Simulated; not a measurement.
Consider the following.

End structure of the (110) surface of zinc-blende GaN (a metastable polymorph) in its 1x1 cell (cut with top plane Ga + N, bottom plane Ga + N), outermost plane spacing 1.61 Å in the ideal cut:

```yaml
crystal:
  lattice:
    - [3.21632, 0.00000, 0.00000]
    - [0.00000, 4.54857, 0.00000]
    - [0.00000, 0.00000, 27.50000]
  atoms:
    - { symbol: Ga, position: [0.50000, 0.54323, 0.30293] }
    - { symbol: N, position: [0.00000, 0.74287, 0.29417] }
    - { symbol: Ga, position: [0.00000, 0.99619, 0.35194] }
    - { symbol: N, position: [0.50000, 0.24103, 0.35333] }
    - { symbol: Ga, position: [0.50000, 0.49488, 0.41283] }
    - { symbol: N, position: [0.00000, 0.74504, 0.41210] }
    - { symbol: Ga, position: [0.00000, 0.99330, 0.47052] }
    - { symbol: N, position: [0.50000, 0.24346, 0.47081] }
    - { symbol: Ga, position: [0.50000, 0.49330, 0.52948] }
    - { symbol: N, position: [0.00000, 0.74346, 0.52919] }
    - { symbol: Ga, position: [0.00000, 0.99488, 0.58717] }
    - { symbol: N, position: [0.50000, 0.24504, 0.58790] }
    - { symbol: Ga, position: [0.50000, 0.49619, 0.64806] }
    - { symbol: N, position: [0.00000, 0.74103, 0.64667] }
    - { symbol: Ga, position: [0.00000, 0.04323, 0.69707] }
    - { symbol: N, position: [0.50000, 0.24287, 0.70583] }
```

Slab: 16 atoms, Ga8N8, 11.3 Å thick at the start; k 5x4x1, smearing 0.025 eV, dipole-corrected; single point; on the structure that PBE left under its start's symmetry; no spin, no spin-orbit, no U.

Q: Give the ionisation potential (bulk valence edge below the top vacuum level) at the level HSE06, at the PBE geometry.

A: 6.59 eV

Q: Estimate the electron affinity (the ionisation potential less the bulk band gap) that HSE06, at the PBE geometry returns for this input.

A: 3.83 eV

Q: Give the surface energy (mean of both faces) at the level HSE06, at the PBE geometry.

A: 1.88 J/m²
